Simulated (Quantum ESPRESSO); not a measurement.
# Quantum ESPRESSO run on Lu (P6_3/mmc, 4 atoms in the cell): self-consistent single point

Method: PBE, PSlibrary PAW (PBE) pseudopotentials (plane waves; Quantum ESPRESSO 7.5).

The input file:

```fortran
&CONTROL
 calculation = 'scf'
 prefix = 'scf'
 outdir = './work'
 pseudo_dir = './'
 tprnfor = .true.
 tstress = .true.
/
&SYSTEM
 ibrav = 0
 nat = 4
 ntyp = 1
 ecutwfc = 50
 ecutrho = 400
 occupations = 'smearing'
 smearing = 'gaussian'
 degauss = 0.0073499
/
&ELECTRONS
 conv_thr = 1.0d-10
/
ATOMIC_SPECIES
Lu   174.9668  Lu.pbe-spdn-kjpaw_psl.1.0.0.UPF
ATOMIC_POSITIONS {crystal}
Lu    0.0000000000    0.0000000000    0.0000000000
Lu    0.0000000000    0.0000000000    0.5000000000
Lu    0.3333333333    0.6666666667    0.2500000000
Lu    0.6666666667    0.3333333333    0.7500000000
K_POINTS {automatic}
8 8 2  0 0 0
CELL_PARAMETERS {angstrom}
   3.4245326685     0.0000000000     0.0000000000
  -1.7122663343     2.9657322870     0.0000000000
   0.0000000000     0.0000000000    11.0184570000
```

Output (repeated stretches shortened):

```
     file Lu.pbe-spdn-kjpaw_psl.1.0.0.UPF: wavefunction(s)  5S 5P 5D renormalized
     Message from routine setup:
     using ibrav=0 with symmetry is DISCOURAGED, use correct ibrav instead
     G-vector sticks info
     --------------------
     sticks:   dense  smooth     PW     G-vecs:    dense   smooth      PW
     Sum        1159     583    163               102307    36135    5757

     bravais-lattice index     =            0
     lattice parameter (alat)  =       6.4714  a.u.
     unit-cell volume          =     755.1803 (a.u.)^3
     number of atoms/cell      =            4
     number of atomic types    =            1
     number of electrons       =        44.00
     number of Kohn-Sham states=           26
     kinetic-energy cutoff     =      50.0000  Ry
     charge density cutoff     =     400.0000  Ry
     scf convergence threshold =      1.0E-10
     mixing beta               =       0.7000
     number of iterations used =            8  plain     mixing
     Exchange-correlation= SLA  PW   PBX  PBC
                           (   1   4   3   4   0   0   0)

     crystal axes: (cart. coord. in units of alat)
               a(1) = (   1.000000   0.000000   0.000000 )
               a(2) = (  -0.500000   0.866025   0.000000 )
               a(3) = (   0.000000   0.000000   3.217507 )

     reciprocal axes: (cart. coord. in units 2 pi/alat)
               b(1) = (  1.000000  0.577350 -0.000000 )
               b(2) = (  0.000000  1.154701  0.000000 )
               b(3) = (  0.000000 -0.000000  0.310800 )

     ./Lu.pbe-spdn-kjpaw_psl.1.0.0.UPF
     Pseudo is Projector augmented-wave + core cor, Zval = 11.0
     Shape of augmentation charge: PSQ
     Using radial grid of 1271 points,  6 beta functions with:
     Q(r) pseudized with 0 coefficients

     atomic species   valence    mass     pseudopotential
     Lu               11.00   174.96680     Lu( 1.00)

     24 Sym. Ops., with inversion, found (12 have fractional translation)

   Cartesian axes

     site n.     atom                  positions (alat units)
         1        Lu     tau(   1) = (   0.0000000   0.0000000   0.0000000  )
         2        Lu     tau(   2) = (   0.0000000   0.0000000   1.6087534  )
         3        Lu     tau(   3) = (  -0.0000000   0.5773503   0.8043767  )
         4        Lu     tau(   4) = (   0.5000000   0.2886751   2.4131301  )

     number of k points=    20  Gaussian smearing, width (Ry)=  0.0073
                       cart. coord. in units 2pi/alat
        k(    1) = (   0.0000000   0.0000000   0.0000000), wk =   0.0156250
        k(    2) = (   0.0000000   0.0000000  -0.1553998), wk =   0.0156250
        k(    3) = (   0.0000000   0.1443376   0.0000000), wk =   0.0937500
   [... 17 lines left out ...]

     Dense  grid:   102307 G-vectors     FFT dimensions: (  45,  45, 144)

     Smooth grid:    36135 G-vectors     FFT dimensions: (  30,  30,  96)

     Initial potential from superposition of free atoms

     starting charge      43.9371, renormalised to      44.0000

     Self-consistent Calculation

     iteration #  1     ecut=    50.00 Ry     beta= 0.70
     Davidson diagonalization with overlap
     ethr =  1.00E-02,  avg # of iterations =  2.0

     Threshold (ethr) on eigenvalues was too large:
     Diagonalizing with lowered threshold

     Davidson diagonalization with overlap
     ethr =  7.73E-05,  avg # of iterations =  2.8

     total energy              =   -2669.71867719 Ry
     estimated scf accuracy    <       0.04310469 Ry

     iteration #  2     ecut=    50.00 Ry     beta= 0.70
     Davidson diagonalization with overlap
     ethr =  9.80E-05,  avg # of iterations =  2.0

     total energy              =   -2669.72509967 Ry
     estimated scf accuracy    <       0.00111731 Ry

     iteration #  3     ecut=    50.00 Ry     beta= 0.70
     Davidson diagonalization with overlap
     ethr =  2.54E-06,  avg # of iterations =  3.5

     total energy              =   -2669.72512946 Ry
     estimated scf accuracy    <       0.00015089 Ry

   [... 5 blocks of this kind left out ...]

     iteration #  9     ecut=    50.00 Ry     beta= 0.70
     Davidson diagonalization with overlap
     ethr =  1.71E-12,  avg # of iterations =  4.4

     total energy              =   -2669.72519842 Ry
     estimated scf accuracy    <          1.4E-10 Ry

     iteration # 10     ecut=    50.00 Ry     beta= 0.70
     Davidson diagonalization with overlap
     ethr =  3.10E-13,  avg # of iterations =  3.6

     End of self-consistent calculation

          k = 0.0000 0.0000 0.0000 (  4589 PWs)   bands (ev):

   -45.1935 -45.1858 -45.1462 -45.1384 -16.1983 -15.9348 -15.8837 -15.7097
   -15.7097 -15.6812 -15.6812 -15.6499 -15.6499 -15.6209 -15.6209 -15.6029
     4.5940   6.2478   6.2510   8.1813  11.2848  11.7508  11.8260  12.8618
    12.8620  12.9570

          k = 0.0000 0.0000-0.1554 (  4522 PWs)   bands (ev):

   -45.1900 -45.1900 -45.1420 -45.1420 -16.1160 -16.1160 -15.6987 -15.6987
   -15.6987 -15.6987 -15.6937 -15.6937 -15.6321 -15.6321 -15.6321 -15.6321
     5.0496   5.0496   7.6093   7.6093  11.2686  11.2686  12.7102  12.7105
    13.0080  13.0080

   [... 18 blocks of this kind left out ...]

     the Fermi energy is    10.7459 ev

!    total energy              =   -2669.72519842 Ry
     estimated scf accuracy    <          1.0E-12 Ry
     smearing contrib. (-TS)   =      -0.00231938 Ry
     internal energy E=F+TS    =   -2669.72287904 Ry

     The total energy is F=E-TS. E is the sum of the following terms:
     one-electron contribution =     -78.42539857 Ry
     hartree contribution      =      54.56186459 Ry
     xc contribution           =    -224.19409468 Ry
     ewald contribution        =    -243.66778069 Ry
     one-center paw contrib.   =   -2177.99746969 Ry

     convergence has been achieved in  10 iterations

     Forces acting on atoms (cartesian axes, Ry/au):

     atom    1 type  1   force =     0.00000000    0.00000000    0.00000000
   [... zero for the other atoms too ...]

     Total force =     0.000000     Total SCF correction =     0.000000

          total   stress  (Ry/bohr**3)                   (kbar)     P=       16.64
   0.00010992   0.00000000   0.00000000           16.17        0.00        0.00
   0.00000000   0.00010992   0.00000000            0.00       16.17        0.00
   0.00000000   0.00000000   0.00011949            0.00        0.00       17.58

   JOB DONE.
```

The run converged in 10 iterations.

The starting cell was generated: these elements placed on a structure prototype, without a prior relaxation; it need not be a known phase or ordering of this composition. Its lattice was rescaled by a random factor within 2.5 % of one.

Cost on one core of a shared machine: roughly 2 min.
